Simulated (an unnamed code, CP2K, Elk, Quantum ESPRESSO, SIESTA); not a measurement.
**Code comparison for LuTlSe2 (R-3m, 4 atoms in the cell)**

Self-consistent single point, at a second geometry (lattice scaled by 0.98). First geometry:

```yaml
crystal:
  lattice:
    - [2.03954, 1.17753, 7.73832]
    - [-2.03954, 1.17753, 7.73832]
    - [0.00000, -2.35506, 7.73832]
  atoms:
    - { symbol: Lu, position: [0.00000, 0.00000, 0.00000] }
    - { symbol: Tl, position: [0.50000, 0.50000, 0.50000] }
    - { symbol: Se, position: [0.73314, 0.73314, 0.73314] }
    - { symbol: Se, position: [0.26686, 0.26686, 0.26686] }
```

Shared settings, as the unnamed code writes them: kpoints.mp_grid.grid = 6 6 6; scf.occupations.method = fermi_dirac; scf.occupations.width = 0.02 eV. Potentials and cutoffs stand in the table.

```csv
code,model,ΔF from the first geometry (meV/atom),pressure (GPa),largest force (eV/Å),gap on the mesh (eV),cutoff
SIESTA,"GGA PBEsol, numerical atomic orbitals TZP, PseudoDojo PBEsol standard norm-conserving potentials (rewritten from UPF to PSML)",-3.1,1.62,0.622,0.903,grid 400 Ry
Elk,"PBEsol, all-electron FP-LAPW, Elk's shipped species files, default APW+lo basis",2.0,–,–,0.730,default
CP2K,"PBEsol, GPW, DZVP-MOLOPT-SR-GTH basis, GTH-PBE potentials (GTH_POTENTIALS)",-9.8,3.01,0.450,0.649,grid 500 Ry
Quantum ESPRESSO,"PBEsol, SSSP 1.1.2 efficiency (PBE) pseudopotentials",1.4,1.85,0.417,0.717,50 Ry
unnamed code,"PBEsol, PAW files made with PBE",0.2,1.74,0.395,0.734,default
```

A dash marks a value that a program does not give, or that is left out as unsure.

Gaps are read on the mesh.

On the unnamed code's run: spin-orbit coupling is off.

The spread over the programs that give each value: ΔF from the first geometry within 11.8 meV/atom; pressure within 1.39 GPa; largest force within 0.227 eV/Å; gap on the mesh within 0.254 eV.

SIESTA and CP2K use small atom-centred bases, whose incompleteness enters pressures, forces and empty levels differently from a plane-wave cutoff. Elk treats all electrons, but the usual bases taken here (sphere radii, linearisation, local orbitals, empty states) were not tested for convergence, so the values are no reference for the others. The unnamed code's pressure is given at a fixed set of plane waves, as the other plane-wave codes print theirs. In the pressure, CP2K (by 1.21) lies more than 1 GPa from the median of the plane-wave programs. CP2K's energies and pressures also disagree with each other: its pressure goes from -0.49 GPa at the first geometry to 3.01 GPa here, which calls for a rise in energy on compression, yet its ΔF is negative. At least one of the two thus carries a numerical error as large as the differences shown (the 500 Ry grid was not tested for convergence), and the spread in ΔF, which rests on CP2K, is no measure of how far the methods differ. In the gap, SIESTA (by 0.178) lies more than 0.12 eV from the median of the plane-wave programs. In the force vectors, SIESTA (by 0.216) lies more than 0.08 eV/Å from the median of the plane-wave programs.

The starting cell comes from a database of computed structures (which also holds hypothetical and non-ambient phases and stackings), without a prior relaxation at this level. For this run, on top of that: lattice scaled by 0.98.

Keys are those of the unnamed code.
